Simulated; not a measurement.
MoSe2: pressure series

Take MoSe2 in the 2H-MoS2 type structure (space group P6_3/mmc, No. 194; a = 3.3054 Å, c = 13.0957 Å; layered, stacked along the Cartesian z axis) as the base.

Cell and atoms are relaxed at each pressure.

Calculations: r2SCAN+rVV10/PAW, no spin-orbit coupling.

| variant | lattice parameter a | band gap |
|---|---|---|
| base | 3.305 Å | 0.98 eV |
| pressure −1 GPa | 3.317 Å | 1.10 eV |
| pressure 1.8 GPa | [?] | 0.85 eV |
| pressure 4.2 GPa | 3.263 Å | 0.73 eV |
| pressure 9 GPa | 3.222 Å | 0.56 eV |
| pressure 18 GPa | 3.158 Å | [?] |
| pressure 30 GPa | [?] | zero |
| pressure 45 GPa | 3.020 Å | zero |
| pressure 60 GPa | 2.962 Å | zero |

Q: What belongs in the blanks?

A: 
- pressure 1.8 GPa, lattice parameter a: 3.286 Å
- pressure 18 GPa, band gap: 0.31 eV
- pressure 30 GPa, lattice parameter a: 3.089 Å

A case with no gap was solved on a k-mesh chosen for an insulator, which is coarse for it. Load acts through the strain it causes; cell and atoms are relaxed under it. No phonon test of stability was made. Competing high-pressure phases were not computed. All final runs are without spin polarisation. Gaps under 0.05 eV, about the width of the smearing, are given as zero. A zero or small gap of MoSe2 under pressure 30 GPa, MoSe2 under pressure 45 GPa and MoSe2 under pressure 60 GPa can be the functional's error rather than a property of the material.
